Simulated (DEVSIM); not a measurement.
System: TiN/SiO2/n-Ge capacitor, at 300 K.

| layer (left to right) | material | thickness (nm) | Nd (cm⁻³) |
|---|---|---|---|
| 1 | SiO2 | 8.60 | - |
| 2 | Ge | 1500 | 8e16 |

Metal gate on the left, work function 4.7 eV. Fixed charge at the semiconductor interface 0 cm⁻² (in units of +e); no interface traps.

The device is made up for the run: typed textbook-type constants, with dimensions and the other settings drawn at random. Values at 300 K.

```
parameter      SiO2       Ge
-------------  ----  -------
gap (eV)          9    0.664
affinity (eV)   0.9        4
permittivity    3.9       16
Nc (cm⁻³)         -  1.04e19
Nv (cm⁻³)         -     6e18
```

DEVSIM, 1D Poisson equation in equilibrium, Boltzmann statistics, complete ionisation; no quantum confinement or tunnelling. Metal contacts follow the ideal Schottky-Mott rule: no Fermi-level pinning, no interface dipoles.

Question: Tabulate band edges, carrier densities and field at 0.1 V on the gate.

Answer: Energies count from the Fermi level of the right contact; mesh points crowd at the junctions.

```
x (μm)    Ec (eV)  Ev (eV)  n (cm⁻³)  p (cm⁻³)  field (V/cm)
--------  -------  -------  --------  --------  ------------
0.000       3.700   -5.300     < 1e2     < 1e2       -260000
0.001086    3.672   -5.328     < 1e2     < 1e2       -260000
0.003016    3.621   -5.379     < 1e2     < 1e2       -260000
0.005699    3.551   -5.449     < 1e2     < 1e2       -260000
0.007941    3.493   -5.508     < 1e2     < 1e2       -260000
0.008961    0.373   -0.291    5.6e12    7.9e13        -63000
0.01054     0.363   -0.300    8.1e12    5.4e13        -62000
0.01544     0.334   -0.330    2.5e13    1.7e13        -57000
0.02428     0.287   -0.377    1.6e14    2.8e12        -49000
0.04173     0.214   -0.450    2.6e15    1.7e11        -34000
0.07724     0.143   -0.521    4.1e16    1.1e10         -9100
0.1937      0.126   -0.538    8.0e16     5.5e9           -12
0.3866      0.126   -0.538    8.0e16     5.5e9           ≈ 0
0.7586      0.126   -0.538    8.0e16     5.5e9           ≈ 0
1.228       0.126   -0.538    8.0e16     5.5e9           ≈ 0
1.371       0.126   -0.538    8.0e16     5.5e9           ≈ 0
1.442       0.126   -0.538    8.0e16     5.5e9           ≈ 0
1.478       0.126   -0.538    8.0e16     5.5e9           ≈ 0
1.497       0.126   -0.538    8.0e16     5.5e9           ≈ 0
1.504       0.126   -0.538    8.0e16     5.5e9           ≈ 0
1.507       0.126   -0.538    8.0e16     5.5e9           ≈ 0
1.509       0.126   -0.538    8.0e16     5.5e9           ≈ 0
```
